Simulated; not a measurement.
# The (10-11) surface of hexagonal (lonsdaleite) Ge in its 1x1 cell, outermost plane spacing 1.43 Å in the ideal cut (in the relaxation 2 Ge–Ge bonds formed)

The numbers are results of PBE (plane waves to 420 eV, PAW), not measurements.

Slab: 14 atoms, 10.8 Å thick at the start; k 7x4x1, smearing 0.025 eV, dipole-corrected; all atoms relaxed; held to the part of the start's symmetry that mesh and held atoms allow; no spin (no spin-polarised run to compare, though such a face may carry moments), no spin-orbit, no U. The slab shows no gap on its mesh.

| Item | Result |
|---|---|
| surface energy (mean of both faces) | 0.96 J/m^2 |
| surface energy before relaxation | 1.23 J/m² |
| work function of the top face | 4.26 eV |
| energy released by relaxation | 1.05 eV |
| cost | around 50 core-minutes (rough) |
